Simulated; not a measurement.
Starting structure for NH3 on the 1x1 (110) surface of zinc-blende GaAs (cut with top plane As + Ga), one in a 2x1 cell, started at the site 'hollow As-As-Ga-Ga'.

Host crystal: zinc-blende GaAs, with a band gap (PBE, scalar-relativistic without spin-orbit coupling).

```xyz
24
Lattice="8.1256 0.0000 0.0000 0.0000 5.7457 0.0000 0.0000 0.0000 27.5000" Properties=species:S:1:pos:R:3 pbc="T T T"
As     0.0000     4.3789     9.4555
As     4.0628     4.3789     9.4555
Ga     2.0314     3.1768    10.1415
Ga     6.0942     3.1768    10.1415
As     2.0314     1.3033    11.7237
As     6.0942     1.3033    11.7237
Ga     0.0000    -0.1442    11.6457
Ga     4.0628    -0.1442    11.6457
As     0.0000     4.2233    13.7501
As     4.0628     4.2233    13.7501
Ga     2.0314     2.7660    13.7499
Ga     6.0942     2.7660    13.7499
As     2.0314     1.3034    15.7762
As     6.0942     1.3034    15.7762
Ga     0.0000    -0.1441    15.8545
Ga     4.0628    -0.1441    15.8545
As     0.0000     4.3788    18.0446
As     4.0628     4.3788    18.0446
Ga     2.0314     3.1768    17.3585
Ga     6.0942     3.1768    17.3585
N      0.0000     1.3591    18.8246
H      0.9400     1.3591    19.2046
H     -0.4700     2.1732    19.2046
H     -0.4700     0.5450    19.2046
```

Level of theory: PBE (plane waves to 420 eV, PAW).

Model: 24-atom slab, 8.6 Å thick at the start under the adsorbate (thin: gaps and levels are the slab's own), 3x4x1 mesh, Fermi-Dirac 0.01 eV, dipole correction, 8 atoms held, the rest relaxed; no symmetry held; no spin, no spin-orbit, no U, no dispersion correction. Held atoms (counted from 1): 1, 2, 3, 4, 5, 6, 7, 8.

Which atoms move most when this structure relaxes, how far, and what energy is gained?

the energy falls by 1.55 eV. At the end it is bonded to Ga. In PBE it is, or lies within 0.03 eV of, the lowest of the starts that converged. Moves over a fifth of the largest (Å, atoms counted from 1):

```csv
atom,Δx,Δy,Δz
H24,-2.39,0.37,-0.09
H22,-2.15,-0.45,-0.09
N21,-2.03,0.17,0.36
H23,-1.55,-0.21,0.91
```

Path of the relaxation:

```json
[
 {"step": "1", "E − E_final (eV)": "1.553"},
 {"step": "4", "E − E_final (eV)": "1.116"},
 {"step": "7", "E − E_final (eV)": "0.860"},
 {"step": "10", "E − E_final (eV)": "0.477"},
 {"step": "14", "E − E_final (eV)": "0.193"},
 {"step": "17", "E − E_final (eV)": "0.059"},
 {"step": "20", "E − E_final (eV)": "0.002"},
 {"step": "23", "E − E_final (eV)": "0.000"}
]
```
